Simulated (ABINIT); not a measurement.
## Input and output of a self-consistent single point for LaC2 (I4/mmm, 3 atoms in the cell) (ABINIT)

Method of the run: PBEsol, PAW (JTH v2.0 PBE PAW, files made for PBE) (plane waves; ABINIT).

This input was run:

```
# LaC2, JTH v2.0 PBE PAW
pp_dirpath "./"
pseudos "La.GGA_PBE-JTH.xml, C.GGA_PBE-JTH.xml"
acell 4.3163638796 4.3163638796 4.3163638796 Angstrom
rprim
        -0.4580649489    0.4580649489    0.7618090346
         0.4580649489   -0.4580649489    0.7618090346
         0.4580649489    0.4580649489   -0.7618090346
natom 3
ntypat 2
znucl 57 6
typat 1 2 2
xcart
         0.0000000000    0.0000000000    0.0000000000
        -0.0000000000    0.0000000000    2.6428282714
        -0.0000000000    0.0000000000    3.9336617286
      Angstrom
ecut 26 Ha
pawecutdg 52 Ha
pawovlp -1
pawxcdev 0
ixc -116133
occopt 3
tsmear 0.00367493
nband 15
kptopt 1
ngkpt 14 14 14
nshiftk 1
shiftk 0 0 0
nstep 100
toldfe 1.0e-09
prtwf 0
prtden 0
enunit 2
```

The program printed (abridged):

```
 Symmetries : space group I4/m m m (#139); Bravais tI (body-center tetrag.)

 -outvars: echo values of preprocessed input variables --------
            acell      8.1567456223E+00  8.1567456223E+00  8.1567456223E+00 Bohr
             ecut      2.60000000E+01 Hartree
           enunit           2
              ixc     -116133
         kptrlatt       14    0    0      0   14    0      0    0   14
          kptrlen      1.04616939E+02
            natom           3
            nband          15
            ngfft          40      40      40
          ngfftdg          54      54      54
             nkpt         244
            nstep         100
             nsym          16
           ntypat           2
           occopt           3
        pawecutdg      5.20000000E+01 Hartree
          pawovlp     -1.0000000000E+00
         pawxcdev           0
            rprim     -4.5806494890E-01  4.5806494890E-01  7.6180903460E-01
                       4.5806494890E-01 -4.5806494890E-01  7.6180903460E-01
                       4.5806494890E-01  4.5806494890E-01 -7.6180903460E-01
          spgroup         139
           toldfe      1.00000000E-09 Hartree
           tsmear      3.67493000E-03 Hartree
            typat      1  2  2
           useylm           1
             xred      0.0000000000E+00  0.0000000000E+00  0.0000000000E+00
                       4.0186000000E-01  4.0186000000E-01  0.0000000000E+00
                       5.9814000000E-01  5.9814000000E-01  0.0000000000E+00
            znucl       57.00000    6.00000

== DATASET  1 ==================================================================

 Real(R)+Recip(G) space primitive vectors, cartesian coordinates (Bohr,Bohr^-1):
 R(1)= -3.7363193  3.7363193  6.2138825  G(1)=  0.0000000  0.1338215  0.0804650
 R(2)=  3.7363193 -3.7363193  6.2138825  G(2)=  0.1338215  0.0000000  0.0804650
 R(3)=  3.7363193  3.7363193 -6.2138825  G(3)=  0.1338215  0.1338215  0.0000000
 Unit cell volume ucvol=  3.4698523E+02 bohr^3
 Angles (23,13,12)=  1.25475375E+02  1.25475375E+02  8.07521220E+01 degrees

 Coarse grid specifications (used for wave-functions):

 getcut: wavevector=  0.0000  0.0000  0.0000  ngfft=  40  40  40
         ecut(hartree)=     26.000   => boxcut(ratio)=   2.13814

 Fine grid specifications (used for densities):

 getcut: wavevector=  0.0000  0.0000  0.0000  ngfft=  54  54  54
         ecut(hartree)=     52.000   => boxcut(ratio)=   2.04006

   1.37366976E+03                                ecore*ucvol(ha*bohr**3)

_setup2: Arith. and geom. avg. npw (full set) are    2196.831    2196.818

--- !BeginCycle
solver: {iscf: 17, nstep: 100, nline: 4, wfoptalg: 10, }
tolerances: {toldfe: 1.00E-09, }
...

     iter   Etot(hartree)      deltaE(h)  residm     nres2
 ETOT  1  -43.359002362125    -4.336E+01 4.494E-01 2.628E+01
 ETOT  2  -43.496682568915    -1.377E-01 9.634E-03 2.383E+00
 ETOT  3  -43.495194088222     1.488E-03 3.916E-03 2.837E-01
 ETOT  4  -43.495090077699     1.040E-04 2.511E-03 6.321E-03
 ETOT  5  -43.495101586714    -1.151E-05 1.284E-03 3.187E-04
 ETOT  6  -43.495101695291    -1.086E-07 1.224E-03 2.463E-05
 ETOT  7  -43.495101743324    -4.803E-08 1.110E-03 2.834E-06
 ETOT  8  -43.495101753930    -1.061E-08 3.812E-04 1.196E-07
 ETOT  9  -43.495101753935    -4.889E-12 3.235E-04 7.628E-09
 ETOT 10  -43.495101753932     2.920E-12 2.222E-04 3.725E-10

 At SCF step   10, etot is converged :
  for the second time, diff in etot=  2.920E-12 < toldfe=  1.000E-09

 Cartesian components of stress tensor (hartree/bohr^3)
  sigma(1 1)=  1.12437210E-04  sigma(3 2)=  0.00000000E+00
  sigma(2 2)=  1.12437210E-04  sigma(3 1)=  0.00000000E+00
  sigma(3 3)=  5.60251505E-05  sigma(2 1)=  0.00000000E+00

 ----iterations are completed or convergence reached----

 reduced coordinates (array xred) for    3 atoms
       0.000000000000      0.000000000000      0.000000000000
       0.401860000003      0.401860000003      0.000000000000
       0.598139999997      0.598139999997      0.000000000000
 cartesian forces (eV/Angstrom) at end:
    1      0.00000000000000    -0.00000000000000    -0.00000000000000
    2     -0.00000000000000    -0.00000000000000    -0.34600623081834
    3     -0.00000000000000     0.00000000000000     0.34600623081834
 frms,max,avg= 1.6310890E-01 3.4600623E-01   0.000E+00  0.000E+00  0.000E+00 e/A
 length scales=  8.156745622324  8.156745622324  8.156745622324 bohr
              =  4.316363879600  4.316363879600  4.316363879600 angstroms
 Fermi (or HOMO) energy (hartree) =   0.17025   Average Vxc (hartree)=  -0.39172
 Eigenvalues (hartree) for nkpt= 244  k points:
 kpt#   1, nband= 15, wtk=  0.00036, kpt=  0.0000  0.0000  0.0000 (reduced coord)
  -1.02393   -0.41816   -0.41816   -0.41325   -0.37154   -0.00904   -0.00575    0.05225
   0.05225    0.16637    0.16637    0.18984    0.24164    0.26501    0.26667
      occupation numbers for kpt#   1
   2.00000    2.00000    2.00000    2.00000    2.00000    2.00000    2.00000    2.00000
   2.00000    1.48306    1.48306    0.00963    0.00000    0.00000    0.00000
 prteigrs : prtvol=0 or 1, do not print more k-points.

 Fermi (or HOMO) energy (eV) =   4.63266   Average Vxc (eV)= -10.65923
 Eigenvalues (   eV  ) for nkpt= 244  k points:
 kpt#   1, nband= 15, wtk=  0.00036, kpt=  0.0000  0.0000  0.0000 (reduced coord)
 -27.86242  -11.37870  -11.37870  -11.24499  -10.11025   -0.24594   -0.15634    1.42184
   1.42184    4.52726    4.52726    5.16579    6.57523    7.21138    7.25635
 prteigrs : prtvol=0 or 1, do not print more k-points.

--- !EnergyTerms
comment             : Components of total free energy in Hartree
kinetic             :  1.62439167369851E+01
hartree             :  5.46392767424181E+00
xc                  : -1.45909084204253E+01
Ewald energy        : -3.89231687395744E+01
psp_core            :  3.95887098563031E+00
local_psp           : -1.85500944439142E+01
spherical_terms     :  2.90358565358841E+00
internal            : -4.34938705534682E+01
'-kT*entropy'       : -1.23461299822970E-03
total_energy        : -4.34951051664665E+01
total_energy_eV     : -1.18356200271579E+03
...

-Cartesian components of stress tensor (GPa)         [Pressure= -2.7548E+00 GPa]
- sigma(1 1)=  3.30801637E+00  sigma(3 2)=  0.00000000E+00
- sigma(2 2)=  3.30801637E+00  sigma(3 1)=  0.00000000E+00
- sigma(3 3)=  1.64831656E+00  sigma(2 1)=  0.00000000E+00

 Calculation completed.
```

The run converged in 10 iterations.

The starting cell comes from a database of computed structures (which also holds hypothetical and non-ambient phases and stackings), without a prior relaxation at this level. Its lattice was rescaled by a random factor within 2.5 % of one. The potentials were made for another functional than the one used.

Cost on one core of a shared machine: roughly 9 min.
